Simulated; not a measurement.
Al (fcc), {110} plane, cut in the gap of 1.43 Å, slip along <001>. One fault in a tilted periodic cell of 10 layers (14.289 Å high, held); atoms relax along the normal alone, which with the held height raises the peaks somewhat. Slip vector 4.042 Å long. k-points: Γ-centred 10×14×3 mesh; occupations: Fermi-Dirac, 0.10 eV; spin polarisation not allowed. Spin-orbit coupling is left out.

Question: Estimate the shape of the fault-energy line (peak, inner minima, steepest slope) that PBE run with an electronic-structure code returns for this input.

Answer: 
- highest fault energy on the line: 984 mJ/m² at 0.50 of the slip
- inner minima (faults that can rest on this line): none on the points computed
- steepest rise (ideal shear stress of rigid slip, from neighbouring points): 8.4 GPa
- pressure of the held cell at the peak: 4.25 GPa
(fraction of slip, γ (mJ/m²)): (0.000, 0); (0.083, 148); (0.167, 432); (0.250, 675); (0.333, 850); (0.417, 952); (0.500, 984); (0.583, 948); (0.667, 847); (0.750, 672); (0.833, 412); (0.917, 125)
